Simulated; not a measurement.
Start from BaF2 in the fluorite structure (space group Fm-3m, No. 225; a = 6.1374 Å).

Perturbation: Ca replaces 50.0 % of the Ba, ordered in a cell of 6 atoms (starting symmetry R-3m) and fully relaxed.

The other end (x = 1) is CaF2 in the fluorite structure (space group Fm-3m, No. 225): 13.27 Å³/atom, gap 7.25 eV (both with PBEsol).

Levels (PAW): PBEsol (420 eV, no spin-orbit coupling); r2SCAN (500 eV, no SOC).

The geometry is relaxed with PBEsol.

| Item | Value |
|---|---|
| PBEsol pressure | -0.1 kbar |
| PBEsol smallest direct gap | 6.75 eV |
| PBEsol band gap | 6.53 eV |
| PBEsol gap character | indirect, F → Γ |

With r2SCAN at the same geometry, the pressure rises by 14.84 kbar to 14.8 kbar; the smallest direct gap increases by 0.76 eV (6.75 eV → 7.51 eV); the band gap increases by 0.763 eV (6.53 eV → 7.30 eV); the gap character (in this cell's own zone, which can be folded) remains indirect, F → Γ.

Single points use the geometry relaxed with PBEsol. Their cutoffs differ, which shifts pressures a little. Each cell is one ordered arrangement of few atoms, which overstates ordering effects compared with a random alloy. No phonon test of stability was made. Labels are those of the standard path for the cell's own space group.
